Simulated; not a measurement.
Short convergence ladders for Ge (Fd-3m, 2 atoms in the cell)

```xyz
2
Lattice="0.0000 2.8431 2.8431 2.8431 0.0000 2.8431 2.8431 2.8431 0.0000" Properties=species:S:1:pos:R:3 pbc="T T T"
Ge     0.0000     0.0000     0.0000
Ge     1.4216     1.4216     1.4216
```

Base method: PBE (plane waves, PAW).

Base settings: basis.ecutwfc = 420 eV; kpoints.mp_grid.grid = 8 8 8; hamiltonian.xc = pbe; hamiltonian.pseudopotentials = {kind: paw} (the program's default PAW files); scf.occupations.method = fermi_dirac; scf.occupations.width = 0.01 eV.

The count of work is k-points × plane waves × bands × iterations; it is no time. 

**Zone-centre phonons against the cutoff**

In this ladder: phonons.method = dfpt.

The mesh stays at the base's, so the ladder's end is converged at best in this setting alone.

Frequencies are those of the unrelaxed cell, without the LO-TO term of polar crystals. They settle with the cutoff, but at a value far too low for germanium's optical mode. PBE closes the gap here, and the Fermi level falls at a degenerate level at Γ, which this coarse mesh with its narrow smearing overweights. The ladder shows the effect of the cutoff alone, not a trustworthy frequency.

Only quantities that move along the ladder and can be compared are tabulated.

| basis.ecutwfc | highest zone-centre frequency (cm⁻¹) |
|---|---|
| 210 eV | 174.2 |
| 250 eV | 259.1 |
| 295 eV | 241.1 |
| 355 eV | 243.2 |
| 420 eV | 243.4 |
| 505 eV | 243.4 |
| 630 eV | 243.4 |

Coarsest basis.ecutwfc that holds the highest zone-centre frequency within 1 cm⁻¹ of the last step, with all finer ones: 355 eV; the step before is off by 2.4 cm⁻¹.

**The force threshold of a relaxation**

On Ge (R-3m, 2 atoms in the cell): one atom moved by 0.15 angstrom.

In this ladder: relax = atoms. The threshold applies to each force component, while the table gives the length of the largest force vector, which can therefore exceed the threshold.

The mesh stays at the base's, so the ladder's end is converged at best in this setting alone.

Only quantities that move along the ladder and can be compared are tabulated.

| relax.f_tol | free energy less the last step's (meV/atom) | largest force left (eV/Å) | relaxation steps |
|---|---|---|---|
| 0.2 eV/Å | 2.03 | 0.3107 | 3 |
| 0.1 eV/Å | 0.00 | 0.0011 | 3 |
| 0.05 eV/Å | 0.00 | 0.0011 | 3 |
| 0.03 eV/Å | 0.00 | 0.0011 | 4 |
| 0.02 eV/Å | 0.00 | 0.0011 | 4 |
| 0.01 eV/Å | 0.00 | 0.0011 | 4 |
| 0.005 eV/Å | 0.00 | 0.0011 | 4 |
| 0.002 eV/Å | 0.00 | 0.0011 | 4 |
| 0.001 eV/Å | 0.00 | 0.0012 | 4 |

Coarsest relax.f_tol that holds the free energy within 0.5 meV/atom of the last step, with all finer ones: 0.1 eV/Å; the step before is off by 2.0 meV/atom.

Coarsest relax.f_tol that holds the largest force left within 0.005 eV/Å of the last step, with all finer ones: 0.1 eV/Å; the step before is off by 0.31 eV/Å.

**The size of a vacancy's supercell**

On Ge (Fd-3m, 4 atoms in the cell), and larger cells.

Steps: 2 x 1 x 1 supercell, one Ge atom taken out, nothing relaxed; 2 x 2 x 1 supercell, one Ge atom taken out, nothing relaxed; and so on, with the mesh thinned in proportion.

Only quantities that move along the ladder and can be compared are tabulated.

| atoms | unrelaxed vacancy energy (eV) | count of work / last |
|---|---|---|
| 4 | 1.850 | 0.048 |
| 8 | 2.023 | 0.18 |
| 16 | 2.108 | 0.18 |
| 24 | 2.242 | 0.84 |
| 36 | 2.334 | 1.6 |
| 54 | 2.306 | 1.0 |

Smallest size that holds the unrelaxed vacancy energy within 0.1 eV of the last step, with all finer ones: 24; the step before is off by 0.20 eV.

On the base run: the starting cell has typed, rounded lattice constants, without a prior relaxation at this level. Its lattice was rescaled by up to half a per cent.

Keys are those of the program.
